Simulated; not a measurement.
Base system: CdCu2GeSe4 (space group I-42m, No. 121).

```yaml
crystal:
  lattice:
    - [-2.86511, 2.86511, 5.51206]
    - [2.86511, -2.86511, 5.51206]
    - [2.86511, 2.86511, -5.51206]
  atoms:
    - { symbol: Ge, position: [0.50000, 0.50000, 0.00000] }
    - { symbol: Cu, position: [0.25000, 0.75000, 0.50000] }
    - { symbol: Cu, position: [0.75000, 0.25000, 0.50000] }
    - { symbol: Se, position: [0.40420, 0.40420, 0.53438] }
    - { symbol: Se, position: [0.59580, 0.13018, 0.00000] }
    - { symbol: Se, position: [0.86982, 0.86982, 0.46562] }
    - { symbol: Se, position: [0.13018, 0.59580, 0.00000] }
    - { symbol: Cd, position: [0.00000, 0.00000, 0.00000] }
```

Cartesian axes are those of the cell as printed.

Computed with PBEsol, scalar-relativistic without spin-orbit coupling.

It is then changed as follows: every lattice vector is stretched by 1.50 %; the atoms relax in the strained cell.

Predict the stress tensor and what it implies for the stiffness.

Stress of the strained cell less that of the base (GPa, compression positive):
```
   -2.7     0.0     0.0
    0.0    -2.7     0.0
    0.0     0.0    -2.6
```

Then B = −ΔP/(ΔV/V₀) with ΔV/V₀ = 0.0457 gives secant stiffness values (nonlinear terms included at this strain): B (at held cell shape, above the free-shape value) ≈ 58 GPa.

As a check, the harmonic strain energy −½ V₀ Δσ:ε is 8.5 meV/atom; the computed energy rise is 9.0 meV/atom.

No phonon test of stability was made. The final runs are not spin-polarised.
